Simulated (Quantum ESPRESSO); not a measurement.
Input and output of a self-consistent single point for La (P-1, 2 atoms in the cell) (Quantum ESPRESSO).

Level of theory: PBE, GBRV 1.5 ultrasoft (PBE) pseudopotentials (plane waves; Quantum ESPRESSO).

```
La
1.0
    3.76095     0.00000     0.00000
   -1.88048     3.25708     0.00000
    0.00000     0.00000     6.10626
La
2
Direct
  0.33603   0.65303   0.25708
  0.66397   0.34697   0.74292
```

Reference input (self-consistent single point, DFT, PBE, plane waves, GBRV 1.5 ultrasoft (PBE) pseudopotentials): ecutwfc = 40 Ry; ecutrho = 200 Ry; occupations = smearing; smearing = fd; degauss = 0.0073499 Ry; potentials = {La: la_pbe_v1.uspp.F.UPF}; K_POINTS = automatic 10 10 5 0 0 0; conv_thr = 1e-10 Ry. This run's input differs from it in these lines:

```diff
@@ -16,3 +16,3 @@
    smearing = 'fd',
-   degauss = 0.0073499,
+   degauss = 0.011025,
 /
```

Output (repeated stretches shortened):

```
     Self-consistent Calculation

     iteration #  1     ecut=    40.00 Ry     beta= 0.70

     Threshold (ethr) on eigenvalues was too large:
     Diagonalizing with lowered threshold

     negative rho (up, down):  1.154E-01 0.000E+00

     total energy              =    -205.13084765 Ry
     estimated scf accuracy    <       0.02667182 Ry

     iteration #  2     ecut=    40.00 Ry     beta= 0.70

     negative rho (up, down):  1.122E-01 0.000E+00

     total energy              =    -205.12019395 Ry
     estimated scf accuracy    <       0.15415366 Ry

     iteration #  3     ecut=    40.00 Ry     beta= 0.70

     negative rho (up, down):  1.052E-01 0.000E+00

     total energy              =    -205.14238562 Ry
     estimated scf accuracy    <       0.00146875 Ry

   [... 5 blocks of this kind left out ...]

     iteration #  9     ecut=    40.00 Ry     beta= 0.70

     negative rho (up, down):  1.034E-01 0.000E+00

     total energy              =    -205.14283140 Ry
     estimated scf accuracy    <          5.2E-09 Ry

     iteration # 10     ecut=    40.00 Ry     beta= 0.70

     negative rho (up, down):  1.034E-01 0.000E+00
     End of self-consistent calculation

     Number of k-points >= 100: set verbosity='high' to print the bands.

     the Fermi energy is    11.1562 ev

!    total energy              =    -205.14283140 Ry
     estimated scf accuracy    <          5.9E-11 Ry
     smearing contrib. (-TS)   =      -0.01983132 Ry
     internal energy E=F+TS    =    -205.12300008 Ry

     convergence has been achieved in  10 iterations

     negative rho (up, down):  1.034E-01 0.000E+00

     Forces acting on atoms (cartesian axes, Ry/au):

     atom    1 type  1   force =    -0.00054046    0.00092980   -0.00545114
     atom    2 type  1   force =     0.00054046   -0.00092980    0.00545114

     Total force =     0.007858     Total SCF correction =     0.000035

     negative rho (up, down):  1.034E-01 0.000E+00
          total   stress  (Ry/bohr**3)                   (kbar)     P=        6.00
   0.00005060  -0.00000795   0.00000254            7.44       -1.17        0.37
  -0.00000795   0.00003152  -0.00000312           -1.17        4.64       -0.46
   0.00000254  -0.00000312   0.00004028            0.37       -0.46        5.93

   JOB DONE.
```

The run converged in 10 iterations. Against the reference run the free energy drops by 38.3 meV/atom, the pressure goes from 0.48 to 0.60 GPa and the largest force goes from 0.136 to 0.143 eV/Å.

The starting cell was generated: these elements placed on a structure prototype, without a prior relaxation; it need not be a known phase or ordering of this composition. Its atoms were displaced at random from the sites of space group no. 194.

Cost on one core of a shared machine: roughly 90 s.
